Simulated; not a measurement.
**How the band gap of InGaAs2 (P-4m2, No. 115, 4 atoms in the cell; start mp-1223781) moves with the method**

No measured value is used here.

```tsv
level (code)	value (eV)
LDA	0.00
PBEsol+SOC	0.09
r²SCAN+SOC	0.24 (direct)
```

Computed values are for a static lattice. Spin–orbit coupling is included only where a level's name says +SOC; with heavier elements it mostly lowers gaps and can invert bands. A gap of zero means that the bands touch or overlap; how far they overlap is not shown.  PBEsol+SOC, r²SCAN+SOC: the gap is read on the k mesh or supercell of the run alone and can be too large. Values are at the PBEsol cell. Cutoffs differ between the levels. The program's density-functional and Hartree–Fock values are scalar-relativistic unless marked +SOC, with PAW data made under PBE.

A start named mp-… is a Materials Project structure, which need not be a measured phase.

The program is a code for electronic structure.
